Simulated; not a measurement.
Structures of equal composition on the (111) surface of fcc Pt: a pseudomorphic layer of Rh in the host's stacking; a pseudomorphic layer of Rh in the other hollow. The slabs share one bottom face, and each structure is named by its start. These are constructed structures in small cells; real faces may alloy, dewet or reconstruct in larger ones, and not all known structures of the face are among them. Slabs of six Pt layers (about 11 Å) under the Rh layer, Fermi-Dirac smearing of 0.1 eV. Bottom of the slabs: a bare face, its two planes held. Relaxed from the named starts with such symmetry as they have, on meshes of like density; energies extrapolated to zero smearing; no spin-orbit coupling, no U. Spin-polarised runs, if any, are marked in brackets, and their order is one that fits the cell; the others ran without spin.

Level of theory: PBE (plane waves to 420 eV, PAW).

**Question.** Rank these by energy per 1x1 cell (lowest first), as PBE gives it.

**Answer.** a pseudomorphic layer of Rh in the host's stacking (0.000 eV), a pseudomorphic layer of Rh in the other hollow (0.088 eV)
